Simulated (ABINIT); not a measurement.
**Several settings converged on Ni₃Fe (P4mm, 4 atoms in the cell)**

```xyz
4
Lattice="3.5394 0.0000 0.0000 0.0000 3.5394 0.0000 0.0000 0.0000 3.5394" Properties=species:S:1:pos:R:3 pbc="T T T"
Fe     0.0000     0.0000     0.0500
Ni     0.0000     1.7697     1.7697
Ni     1.7697     0.0000     1.7697
Ni     1.7697     1.7697     0.0000
```
Moments meant for the start (each program seeds them in its own way; μB, in the order of the atoms Fe Ni Ni Ni): 3.0 0.5 0.5 0.5.

Base method: PBE, norm-conserving pseudopotentials (PseudoDojo nc-sr-05 PBE standard) (plane waves; ABINIT 10.0.3).

Base settings: pseudos = [Fe.upf, Ni.upf]; ecut = 1333 eV; ixc = 11; nsppol = 2; occopt = 7; tsmear = 0.1 eV; ngkpt = 3 3 3; nshiftk = 1; shiftk = 0 0 0; potentials = PseudoDojo nc-sr-05 PBE standard.

The count of work is k-points × plane waves × bands × iterations; it is no time. 

**The plane-wave cutoff**

The second cell is the first with its lattice scaled by 0.98.

The mesh stays at the base's, so the ladder's end is converged at best in this setting alone.

Only quantities that move along the ladder and can be compared are tabulated.

```csv
ecut,free energy less the last step's (meV/atom),energy of the compressed cell less the first (meV/atom),pressure (GPa),largest difference of a force vector from the last step's (eV/Å),count of work / last
463 eV,104677.37,795.77,-3351.00,0.880,0.19
599 eV,37888.23,-928.67,-1839.28,0.793,0.23
735 eV,10273.74,372.03,-757.09,0.618,0.29
925 eV,1051.19,45.21,-132.16,0.061,0.39
1333 eV,0.49,27.99,0.22,0.000,0.72
1605 eV,0.00,27.97,0.24,0.000,1.0
```

Coarsest ecut that holds the forces within 0.01 eV/Å of the last step, with all finer ones: 1333 eV; the step before is off by 0.061 eV/Å.

Coarsest ecut that holds the pressure within 0.1 GPa of the last step, with all finer ones: 1333 eV; the step before is off by 130 GPa.

Coarsest ecut that holds the free energy within 5 meV/atom of the last step, with all finer ones: 1333 eV; the step before is off by 1100 meV/atom.

At the lowest cutoff the pressure lies 3350 GPa under the last step's, the usual sign of Pulay stress in an incomplete plane-wave basis.

**The cutoff for other potential files**

Level: DFT, PBE, plane waves, norm-conserving pseudopotentials (PseudoDojo nc-fr-04 PBE standard).

In this ladder: potentials = PseudoDojo nc-fr-04 PBE standard.

The second cell is the first with its lattice scaled by 0.98.

The mesh stays at the base's, so the ladder's end is converged at best in this setting alone.

Only quantities that move along the ladder and can be compared are tabulated.

| ecut | free energy less the last step's (meV/atom) | energy of the compressed cell less the first (meV/atom) | pressure (GPa) | largest difference of a force vector from the last step's (eV/Å) | count of work / last |
|---|---|---|---|---|---|
| 599 eV | 37866.36 | -927.14 | -1837.98 | 0.793 | 0.23 |
| 925 eV | 1050.62 | 46.22 | -131.86 | 0.061 | 0.39 |
| 1333 eV | 0.49 | 29.01 | 0.45 | 0.000 | 0.72 |
| 1605 eV | 0.00 | 28.99 | 0.47 | 0.000 | 1.0 |

Coarsest ecut that holds the forces within 0.02 eV/Å of the last step, with all finer ones: 1333 eV; the step before is off by 0.061 eV/Å.

Coarsest ecut that holds the free energy within 1 meV/atom of the last step, with all finer ones: 1333 eV; the step before is off by 1100 meV/atom.

Coarsest ecut that holds the pressure within 0.2 GPa of the last step, with all finer ones: 1333 eV; the step before is off by 130 GPa.

At the lowest cutoff the pressure lies 1840 GPa under the last step's, the usual sign of Pulay stress in an incomplete plane-wave basis.

On the base run: the starting cell has typed, rounded lattice constants, without a prior relaxation at this level. Its lattice was rescaled by up to half a per cent. One atom was moved a little off its site on purpose. The magnetic order is the one reached from the typed start; others were not searched systematically. Without a gap this mesh is coarse (it stands for a supercell whose shortest vector is 11 Å).
